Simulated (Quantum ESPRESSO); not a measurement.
**A self-consistent single point of BaAl5O9 (P6_3/mmc, 30 atoms in the cell) with Quantum ESPRESSO**

Computed with LDA (PZ), GBRV 1.5 ultrasoft (LDA) pseudopotentials (plane waves; Quantum ESPRESSO 7.5).

The input file:

```fortran
&control
   calculation = 'scf'
   prefix = 'scf'
   outdir = './tmp/'
   pseudo_dir = './'
   tprnfor = .true.
   tstress = .true.
/
&system
   ibrav = 4
   celldm(1) = 10.785064005
   celldm(3) = 2.36467552237
   nat = 30
   ntyp = 3
   ecutwfc = 40
   ecutrho = 200
   occupations = 'smearing'
   smearing = 'gaussian'
   degauss = 0.0099958
/
&electrons
   conv_thr = 1.0d-10
   mixing_beta = 0.5
/
ATOMIC_SPECIES
Ba   137.3270  ba_lda_v1.uspp.F.UPF
Al    26.9815  al_lda_v1.uspp.F.UPF
O     15.9990  o_lda_v1.2.uspp.F.UPF
ATOMIC_POSITIONS angstrom
Ba    2.853605045    1.647529641   10.121775000
Ba    0.000000000    3.295059282    3.373925000
Al    2.853605045    0.000000000    0.000000000
Al    1.426802522    2.471294461    6.747850000
Al   -1.426802522    2.471294461    0.000000000
Al    2.853605045    0.000000000    6.747850000
Al    1.426802522    2.471294461    0.000000000
Al   -1.426802522    2.471294461    6.747850000
Al    0.000000000    0.000000000    8.374216807
Al    0.000000000    0.000000000    5.121483193
Al    0.000000000    0.000000000    1.626366807
Al    0.000000000    0.000000000   11.869333193
O     0.000000000    0.000000000   10.121775000
O     0.000000000    0.000000000    3.373925000
O     2.853605045    3.247083218    7.830340097
O     0.000000000    1.695505704    5.665359903
O    -1.385254033    4.094836070    1.082490097
O     4.238859078    0.847752852   12.413209903
O     1.468351012    0.847752852    7.830340097
O     1.385254033    4.094836070    5.665359903
O     0.000000000    1.695505704    1.082490097
O     2.853605045    3.247083218   12.413209903
O     4.238859078    0.847752852    7.830340097
O    -1.385254033    4.094836070    5.665359903
O     1.385254033    4.094836070    1.082490097
O     1.468351012    0.847752852   12.413209903
O     2.853605045    1.647529641    5.852680219
O     0.000000000    3.295059282    7.643019781
O     0.000000000    3.295059282   12.600530219
O     2.853605045    1.647529641    0.895169781
K_POINTS automatic
6 6 2  0 0 0
```

Log, with long lists cut:

```
     G-vector sticks info
     --------------------
     sticks:   dense  smooth     PW     G-vecs:    dense   smooth      PW
     Sum        1615    1285    367               122737    87787   13249

     bravais-lattice index     =            4
     lattice parameter (alat)  =      10.7851  a.u.
     unit-cell volume          =    2569.0371 (a.u.)^3
     number of atoms/cell      =           30
     number of atomic types    =            3
     number of electrons       =       158.00
     number of Kohn-Sham states=           95
     kinetic-energy cutoff     =      40.0000  Ry
     charge density cutoff     =     200.0000  Ry
     scf convergence threshold =      1.0E-10
     mixing beta               =       0.5000
     number of iterations used =            8  plain     mixing
     Exchange-correlation= SLA  PZ   NOGX NOGC
                           (   1   1   0   0   0   0   0)

     crystal axes: (cart. coord. in units of alat)
               a(1) = (   1.000000   0.000000   0.000000 )
               a(2) = (  -0.500000   0.866025   0.000000 )
               a(3) = (   0.000000   0.000000   2.364676 )

     reciprocal axes: (cart. coord. in units 2 pi/alat)
               b(1) = (  1.000000  0.577350 -0.000000 )
               b(2) = (  0.000000  1.154701  0.000000 )
               b(3) = (  0.000000 -0.000000  0.422891 )

     ./ba_lda_v1.uspp.F.UPF
     Pseudo is Ultrasoft + core correction, Zval = 10.0
     Using radial grid of  907 points,  7 beta functions with:
     Q(r) pseudized with  6 coefficients,  rinner =    1.700   1.700   1.700
                                                       1.700   1.700   1.700
                                                       1.700

     ./al_lda_v1.uspp.F.UPF
     Pseudo is Ultrasoft + core correction, Zval =  3.0
     Using radial grid of  893 points,  3 beta functions with:
     Q(r) pseudized with  8 coefficients,  rinner =    0.900   0.900   0.900
   [... lines left out ...]
        k(    3) = (   0.0000000   0.1924501   0.0000000), wk =   0.1666667
        k(    4) = (   0.0000000   0.1924501  -0.2114455), wk =   0.1666667
        k(    5) = (   0.0000000   0.3849002   0.0000000), wk =   0.1666667
        k(    6) = (   0.0000000   0.3849002  -0.2114455), wk =   0.1666667
        k(    7) = (   0.0000000  -0.5773503   0.0000000), wk =   0.0833333
        k(    8) = (   0.0000000  -0.5773503  -0.2114455), wk =   0.0833333
        k(    9) = (   0.1666667   0.2886751   0.0000000), wk =   0.1666667
        k(   10) = (   0.1666667   0.2886751  -0.2114455), wk =   0.1666667
        k(   11) = (   0.1666667   0.4811252   0.0000000), wk =   0.3333333
        k(   12) = (   0.1666667   0.4811252  -0.2114455), wk =   0.3333333
        k(   13) = (   0.3333333   0.5773503   0.0000000), wk =   0.0555556
        k(   14) = (   0.3333333   0.5773503  -0.2114455), wk =   0.0555556

     Dense  grid:   122737 G-vectors     FFT dimensions: (  50,  50, 120)

     Smooth grid:    87787 G-vectors     FFT dimensions: (  45,  45, 108)

     Initial potential from superposition of free atoms

     starting charge     157.9526, renormalised to     158.0000

     negative rho (up, down):  1.980E-01 0.000E+00
     Self-consistent Calculation

     iteration #  1     ecut=    40.00 Ry     beta= 0.50
     Davidson diagonalization with overlap
     ethr =  1.00E-02,  avg # of iterations =  2.2

     negative rho (up, down):  1.921E-01 0.000E+00

     total energy              =    -790.11377038 Ry
     estimated scf accuracy    <       6.53648746 Ry

     iteration #  2     ecut=    40.00 Ry     beta= 0.50
     Davidson diagonalization with overlap
     ethr =  4.14E-03,  avg # of iterations =  2.0

     negative rho (up, down):  1.890E-01 0.000E+00

     total energy              =    -792.03716490 Ry
     estimated scf accuracy    <       1.04284930 Ry

     iteration #  3     ecut=    40.00 Ry     beta= 0.50
     Davidson diagonalization with overlap
     ethr =  6.60E-04,  avg # of iterations =  2.6

     negative rho (up, down):  1.875E-01 0.000E+00

     total energy              =    -792.13506385 Ry
     estimated scf accuracy    <       0.13900204 Ry

   [... 8 blocks of this kind left out ...]

     iteration # 12     ecut=    40.00 Ry     beta= 0.50
     Davidson diagonalization with overlap
     ethr =  1.10E-11,  avg # of iterations =  2.0

     negative rho (up, down):  1.839E-01 0.000E+00

     total energy              =    -792.16324785 Ry
     estimated scf accuracy    <          4.6E-09 Ry

     iteration # 13     ecut=    40.00 Ry     beta= 0.50
     Davidson diagonalization with overlap
     ethr =  2.88E-12,  avg # of iterations =  2.0

     negative rho (up, down):  1.839E-01 0.000E+00
     End of self-consistent calculation

          k = 0.0000 0.0000 0.0000 ( 10959 PWs)   bands (ev):

   -20.4446 -20.4440 -13.3765 -13.3484 -12.1546 -12.0673 -11.6611 -11.6611
   -11.6405 -11.6405 -11.6311 -11.5324 -11.4292 -11.3447 -11.3447 -11.3196
   -11.3196 -11.2852 -10.9575 -10.8636  -5.6533  -5.6533  -5.6288  -5.6288
    -5.5348  -5.4127  -1.4179  -1.0709  -1.0044  -0.9733  -0.9733  -0.9184
    -0.9184  -0.5424   0.2815   0.2815   0.4133   0.4133   0.7798   0.8584
     1.1955   1.3911   1.3911   1.6657   1.7034   1.7034   2.4967   2.4967
     2.8034   2.8034   2.9542   2.9577   3.0333   3.0333   3.1842   3.2708
     3.2708   3.3862   3.3862   3.6053   3.6440   3.6590   3.6590   3.8129
     3.8178   3.8352   3.8352   3.8621   3.8621   3.9185   4.0551   4.0551
     4.1025   4.2503   4.2503   4.2668   4.2668   4.3110   4.3924   4.3924
     8.8704   9.5293  11.0297  11.0392  11.0392  11.2034  11.2742  11.2742
    12.0526  12.0526  12.6870  12.7711  12.7711  12.8355  12.9693

          k = 0.0000 0.0000-0.2114 ( 10948 PWs)   bands (ev):

   -20.4443 -20.4443 -13.3626 -13.3626 -12.1177 -12.1177 -11.6512 -11.6512
   -11.6512 -11.6512 -11.5639 -11.5639 -11.3774 -11.3774 -11.3318 -11.3318
   -11.3318 -11.3318 -10.9015 -10.9015  -5.6411  -5.6411  -5.6411  -5.6411
    -5.4743  -5.4743  -1.3101  -1.3101  -0.9465  -0.9465  -0.9465  -0.9465
    -0.7170  -0.7170   0.3461   0.3461   0.3461   0.3461   0.8925   0.8925
     1.3170   1.3170   1.5290   1.5290   1.5290   1.5290   2.6659   2.6659
     2.6659   2.6659   2.9560   2.9560   3.1104   3.1104   3.1104   3.1104
     3.4528   3.4528   3.6145   3.6145   3.6145   3.6145   3.7677   3.7677
     3.7677   3.7677   3.8154   3.8154   3.8812   3.8812   4.0909   4.0909
     4.2169   4.2169   4.2169   4.2169   4.2995   4.2995   4.2995   4.2995
     9.1771   9.1771  11.1454  11.1454  11.1454  11.1454  11.1885  11.1885
    12.3664  12.3664  12.3664  12.3664  12.5895  12.5895  13.3626

   [... 12 blocks of this kind left out ...]

     the Fermi energy is     4.4514 ev

!    total energy              =    -792.16324785 Ry
     estimated scf accuracy    <          9.9E-11 Ry
   [... lines left out ...]

     negative rho (up, down):  1.839E-01 0.000E+00

     Forces acting on atoms (cartesian axes, Ry/au):

     atom    1 type  1   force =    -0.00000000   -0.00000000    0.00000000
     atom    2 type  1   force =     0.00000000    0.00000000    0.00000000
     atom    3 type  2   force =     0.00000000   -0.00000000    0.00000000
     atom    4 type  2   force =    -0.00000000   -0.00000000   -0.00000000
     atom    5 type  2   force =    -0.00000000   -0.00000000    0.00000000
     atom    6 type  2   force =     0.00000000    0.00000000   -0.00000000
   [... 19 lines left out ...]
     atom   26 type  3   force =     0.00129104    0.00074538    0.00455404
     atom   27 type  3   force =    -0.00000000    0.00000000    0.01821192
     atom   28 type  3   force =     0.00000000   -0.00000000   -0.01821192
     atom   29 type  3   force =    -0.00000000    0.00000000    0.01821192
     atom   30 type  3   force =     0.00000000   -0.00000000   -0.01821192

     Total force =     0.040179     Total SCF correction =     0.000011

     negative rho (up, down):  1.839E-01 0.000E+00
          total   stress  (Ry/bohr**3)                   (kbar)     P=      -72.41
  -0.00049695   0.00000000   0.00000000          -73.10        0.00        0.00
   0.00000000  -0.00049695  -0.00000000            0.00      -73.10       -0.00
   0.00000000  -0.00000000  -0.00048276            0.00       -0.00      -71.02

   JOB DONE.
```

The run converged in 13 iterations.

The starting cell comes from a database of computed structures (which also holds hypothetical and non-ambient phases and stackings), without a prior relaxation at this level. With a pressure of about -7 GPa the cell is away from its equilibrium volume at this level. The run gives no gap at the Fermi energy: counted as Ba²⁺, Al³⁺ and O²⁻, the formula is one electron short, which leaves holes at the top of the O 2p bands. The run is not spin-polarised, and such holes can carry moments or localise, so it alone does not show that the compound is a metal.

Cost on one core of a shared machine: roughly 10 min.
